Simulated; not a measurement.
A junction of ZnS and CdS (wurtzite type) with the (10-10) plane, the lattice of CdS, plain interfaces has a valence offset of -0.12 eV and a conduction offset of -0.26 eV (CdS less ZnS; cell of 4/4 layers).

Plane-wave PAW runs of the program at 420 eV without spin–orbit coupling: superlattices relaxed at PBE give the line-up of the potential, and HSE06 the edges of the strained bulks, on coarser meshes and at the points of PBE's edges. Conduction edges are the lowest valleys, and lattices are PBE's, which mostly lie over measured ones. Materials are held in the type named, stable or not, and perovskites are cubic and untilted by symmetry.

The pair is picked from cases where an offset moves by 0.05 eV or more. The layers are held coherent, though the in-plane lattice constants a of CdS and ZnS are far apart (4.20 and 3.85 Å), so one side is always heavily strained.

Question: How do they change on going to the lattice of ZnS, all else kept?

Answer: The valence offset moves by +0.54 eV to +0.42 eV, and the conduction offset moves by -0.72 eV to -0.98 eV; the alignment goes from staggered to straddling.
